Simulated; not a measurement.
**(CaS)7/(CdS)7 rock salt (110) superlattice on CaS (CdS held in this type, which need not be the stable form)**

A (110) superlattice of 7 layers of CaS and 7 of CdS (both in the rock salt type), in-plane lattice that of CaS; the cell holds Ca7S14Cd7 (CdS held in this type, which need not be the stable form).

All values below come from PBE (plane waves to 420 eV, PAW). No spin–orbit coupling; PBE gaps are too small against experiment. Its k-point mesh 8×6×1, Fermi–Dirac width 0.01 eV.

* **period**: 27.29 Å
* **in-plane lattice vector**: 4.039 Å
* **strain of bulk CdS held on this lattice, in plane and along the normal**: +3.94 %, then -2.96 %
* **PBE gap of the superlattice over the mesh and listed points off it**: 0.76 eV

```
CELL_PARAMETERS angstrom
      4.03887     0.00000     0.00000
      0.00000     5.71180     0.00000
      0.00000     0.00000    27.29243
ATOMIC_POSITIONS crystal
  Ca 0.00000 0.00000 0.99889
  S  0.00000 0.50000 0.99918
  Ca 0.50000 0.50000 0.07329
  S  0.50000 0.00000 0.07325
  Ca 0.00000 0.00000 0.14715
  S  0.00000 0.50000 0.14719
  Ca 0.50000 0.50000 0.22119
  S  0.50000 0.00000 0.22119
  Ca 0.00000 0.00000 0.29523
  S  0.00000 0.50000 0.29519
  Ca 0.50000 0.50000 0.36909
  S  0.50000 0.00000 0.36913
  Ca 0.00000 0.00000 0.44349
  S  0.00000 0.50000 0.44320
  Cd 0.50000 0.50000 0.51323
  S  0.50000 0.00000 0.51595
  Cd 0.00000 0.00000 0.58341
  S  0.00000 0.50000 0.58230
  Cd 0.50000 0.50000 0.65193
  S  0.50000 0.00000 0.65232
  Cd 0.00000 0.00000 0.72119
  S  0.00000 0.50000 0.72119
  Cd 0.50000 0.50000 0.79044
  S  0.50000 0.00000 0.79006
  Cd 0.00000 0.00000 0.85896
  S  0.00000 0.50000 0.86008
  Cd 0.50000 0.50000 0.92915
  S  0.50000 0.00000 0.92642
```
